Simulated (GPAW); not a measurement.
## How a calculation on Mg6BiMo (Amm2, 8 atoms in the cell) responds to its settings

```yaml
crystal:
  lattice:
    - [5.09639, 0.00000, 0.00000]
    - [0.00000, 3.14628, 5.31755]
    - [0.00000, -3.14628, 5.31755]
  atoms:
    - { symbol: Mg, position: [0.00000, 0.32259, 0.83907] }
    - { symbol: Mg, position: [0.00000, 0.83907, 0.32259] }
    - { symbol: Mg, position: [0.00000, 0.33437, 0.33437] }
    - { symbol: Mg, position: [0.50000, 0.15276, 0.67498] }
    - { symbol: Mg, position: [0.50000, 0.67498, 0.15276] }
    - { symbol: Mg, position: [0.50000, 0.16657, 0.16657] }
    - { symbol: Bi, position: [0.50000, 0.67227, 0.67227] }
    - { symbol: Mo, position: [0.00000, 0.83738, 0.83738] }
```

Base run A: LDA (Perdew-Wang 92), GPAW PAW datasets LDA (gpaw-data 1.0.1) (GPAW), self-consistent single point.

Its settings: mode = pw; ecut = 800 eV; xc = LDA; kpts = 3 3 3; mesh shift (steps) = 0 0 0; occupations.name = methfessel-paxton; occupations.width = 0.2 eV; occupations.order = 1; nbands = -12; convergence.density = 1e-05 e/electron; convergence.energy = 1e-05 eV/electron; symmetry.symmorphic = false; symmetry.tolerance = 0.0005; maxiter = 120.

The starting cell comes from a database of computed structures (which also holds hypothetical and non-ambient phases and stackings), without a prior relaxation at this level. Spin polarisation is off. In the base run, with a pressure of about -4 GPa the cell is away from its equilibrium volume at this level. Without a gap this mesh is coarse (it stands for a supercell whose shortest vector is 15 Å).

ΔF is the free energy per atom less that of run A. 

Runs B, C, D sample the zone with one or two k-points, far too few for so small a cell.

Run A gave: pressure (GPa) -3.56; largest force (eV/Å) 0.172; TS (meV/atom) 3.5; k-points 8.

Runs:
- B: kpts, occupations.width = 1 1 1, 0.03 eV
- C: kpts, occupations.width = 1 1 1, 0.1 eV
- D: kpts, occupations.width = 1 1 1, 0.3 eV
- E: kpts, occupations.width = 2 2 2, 0.03 eV
- F: kpts, occupations.width = 2 2 2, 0.1 eV
- G: kpts, occupations.width = 2 2 2, 0.3 eV
- H: kpts, occupations.width = 3 3 3, 0.03 eV
- I: kpts, occupations.width = 3 3 3, 0.1 eV
- J: kpts, occupations.width = 3 3 3, 0.3 eV
- K: kpts, occupations.width = 4 4 4, 0.03 eV
- L: kpts, occupations.width = 4 4 4, 0.1 eV
- M: kpts, occupations.width = 4 4 4, 0.3 eV

What does run I change against A?

The free energy goes up by 2.1 meV/atom, the pressure moves little (-3.56 to -3.58 GPa) and the largest force goes from 0.172 to 0.166 eV/Å.

| run | ΔF (meV/atom) | pressure (GPa) | largest force (eV/Å) | TS (meV/atom) | k-points |
|---|---|---|---|---|---|
| A | 0.00 | -3.56 | 0.172 | 3.5 | 8 |
| B | -25.0 | -3.97 | 0.524 | 1.1 | 1 |
| C | -26.9 | -3.97 | 0.545 | 2.3 | 1 |
| D | -33.1 | -4.02 | 0.451 | 7.8 | 1 |
| E | -20.3 | -3.91 | 0.401 | 0.2 | 6 |
| F | -21.1 | -3.92 | 0.408 | 0.9 | 6 |
| G | -21.2 | -3.93 | 0.363 | -0.9 | 6 |
| H | 3.1 | -3.60 | 0.162 | 0.3 | 8 |
| I | 2.1 | -3.58 | 0.166 | 1.9 | 8 |
| J | -0.98 | -3.58 | 0.173 | 0.9 | 8 |
| K | -4.8 | -3.72 | 0.149 | 0.1 | 21 |
| L | -5.3 | -3.73 | 0.154 | 0.5 | 21 |
| M | -5.7 | -3.74 | 0.182 | 0.3 | 21 |
